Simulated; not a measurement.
Start from Cs in the bcc (W type) structure (space group Im-3m, No. 229; a = 6.011 Å).

Levels (PAW): PBEsol (420 eV, no spin-orbit coupling); r2SCAN (500 eV, no spin-orbit coupling).

The geometry is relaxed with PBEsol.

```
Property          Result
---------------  -------
PBEsol pressure  0.0 GPa
```

With r2SCAN at the same geometry, the pressure goes from zero to 0.3 GPa.

Single points use the geometry relaxed with PBEsol. Their cutoffs differ, which shifts pressures a little. No phonon test of stability was made. All final runs are without spin polarisation.
